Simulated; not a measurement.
Total energies of slabs of the (100) face of rock-salt TiC (9.388 Å² a face), relaxed in the 1x1 cell at growing thickness on one mesh; they count from the potentials' own zero. For a series of one composition E(N) = N·e + 2γA once the faces are apart.

The numbers are results of PBE (plane waves to 420 eV, PAW), not measurements.

| slab | atoms N | E (eV) |
|---|---|---|
| 4 atoms | 4 | -5502.471 |
| 6 atoms | 6 | -8254.847 |
| 8 atoms | 8 | -11007.143 |
| 10 atoms | 10 | ? |
| 12 atoms | 12 | -16511.724 |
| 14 atoms | 14 | -19263.991 |
| 16 atoms | 16 | -22016.270 |
| 20 atoms | 20 | -27520.812 |
| 24 atoms | 24 | -33025.353 |

### Question
Fit a straight line y = a·x + b by least squares to the 8 complete rows (x: atoms N; y: E (eV)).

### Answer
the means are x̄ = 13.0000000 and ȳ = -17887.82638; Σ(x − x̄)² = 336.00 and Σ(x − x̄)(y − ȳ) = -462383.761, so a = -1376.14215 and b = ȳ − a·x̄ = 2.0215. The largest residual is 0.0761. Were all the slabs thick enough, the slope would be the bulk energy an atom and b would be 2γA. Read so, γ = b/2A = 1.73 J/m² (1 eV/Å² = 16.02 J/m²); the thickest slab against a separate bulk run gives 1.63 J/m². The thinnest slabs, above all that of 4 atoms, don't yet follow the linear law: they tilt the line and raise its intercept.

### Question
What does the line predict for the withheld row, 10 atoms, and what did the calculation give?

### Answer
the line gives -13759.400; the calculation gave -13759.434, a miss of -0.034. That is far more than rounding: the thinnest slabs bend the series away from a straight line, and the neighbouring rows (8 and 12 atoms) lie below the line too.
